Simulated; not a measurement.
System: O vacancy in theta Al2O3 (neutral cell). Calculation: PBE, PAW (plane waves to 420 eV).

Settings: 120 host sites, the relaxed PBE lattice, the Γ point alone, smearing 0.01 eV, spin-restricted, no image-charge correction. No zero-point or tunnelling terms. The host's phase is taken as given; its stability against other phases was not computed. The charge state is imposed; whether it is stable for some Fermi level was not computed. Forms of the defect that were not tried may lie lower. The start lies 0.29 eV above the lowest site run (PBE).

Barriers: single points on a 2×2×2 k-point mesh shifted by half a step at the bands' geometries (they differ from the bands' own by up to 0.34 eV, and are uncertain by about as much).

The step: a nearby O atom hops onto the vacant site (strongly reconstructed ends). Atoms about the jump, Cartesian Å from the middle of the jump, before and after:

```tsv
atom	x0	y0	z0	x1	y1	z1
O1	0.77	0.73	0.88	-0.77	-0.73	-0.88
Al2	-1.09	0.77	0.27	-1.07	0.75	0.25
Al3	2.10	0.74	-0.36	1.93	0.75	-0.26
O4	-1.24	-0.72	1.61	-1.20	-0.71	1.64
Al5	-1.09	-2.21	0.27	-1.07	-2.20	0.26
O6	0.77	-2.18	0.88	0.78	-2.20	0.91
O7	1.69	0.75	-2.07	1.68	0.75	-2.06
Al8	-1.11	-0.72	-2.41	-1.17	-0.72	-2.61
O9	-0.76	2.23	-0.88	-0.77	2.22	-0.88
Al10	0.63	-0.72	2.27	0.63	-0.76	2.31
Al11	2.10	-2.19	-0.36	2.10	-2.18	-0.35
O12	3.03	-0.72	-0.05	3.01	-0.70	-0.05
O13	1.69	-2.19	-2.07	1.68	-2.20	-2.07
O14	-2.94	0.74	-0.06	-2.93	0.75	-0.06
O15	-1.23	2.21	1.65	-1.20	2.20	1.64
O16	-2.10	0.72	-2.87	-2.11	0.75	-2.89
Al17	1.99	-0.72	-3.22	1.99	-0.72	-3.19
Al18	-1.17	2.20	-2.60	-1.17	2.22	-2.61
O19	3.03	2.22	-0.05	3.01	2.19	-0.05
O20	0.14	-0.72	-3.83	0.14	-0.72	-3.86
Al21	0.62	2.22	2.29	0.63	2.25	2.31
O22	-0.76	-3.67	-0.88	-0.77	-3.67	-0.87
O23	-2.94	-2.19	-0.06	-2.93	-2.19	-0.05
O24	2.48	-0.72	2.60	2.48	-0.73	2.62
O25	0.31	0.74	3.41	0.33	0.75	3.39
```

Where do these atoms stand at the saddle point, and how high is it?


| atom | x | y | z |
|---|---|---|---|
| O1 | 0.20 | -0.11 | -0.31 |
| Al2 | -1.14 | 0.87 | 0.32 |
| Al3 | 1.90 | 0.67 | -0.42 |
| O4 | -1.24 | -0.73 | 1.66 |
| Al5 | -1.07 | -2.22 | 0.35 |
| O6 | 0.77 | -2.27 | 0.98 |
| O7 | 1.79 | 0.77 | -2.19 |
| Al8 | -1.08 | -0.73 | -2.53 |
| O9 | -0.79 | 2.31 | -0.85 |
| Al10 | 0.60 | -0.81 | 2.34 |
| Al11 | 2.05 | -2.19 | -0.34 |
| O12 | 2.99 | -0.72 | -0.06 |
| O13 | 1.68 | -2.19 | -2.07 |
| O14 | -2.93 | 0.75 | -0.07 |
| O15 | -1.21 | 2.20 | 1.68 |
| O16 | -2.07 | 0.73 | -2.84 |
| Al17 | 2.02 | -0.72 | -3.25 |
| Al18 | -1.15 | 2.23 | -2.59 |
| O19 | 2.94 | 2.14 | -0.06 |
| O20 | 0.16 | -0.72 | -3.87 |
| Al21 | 0.64 | 2.29 | 2.36 |
| O22 | -0.75 | -3.63 | -0.85 |
| O23 | -2.92 | -2.17 | -0.06 |
| O24 | 2.46 | -0.74 | 2.61 |
| O25 | 0.34 | 0.74 | 3.37 |
It lies 3.61 eV above the start and 3.42 eV above the end. The saddle point's order was not checked.
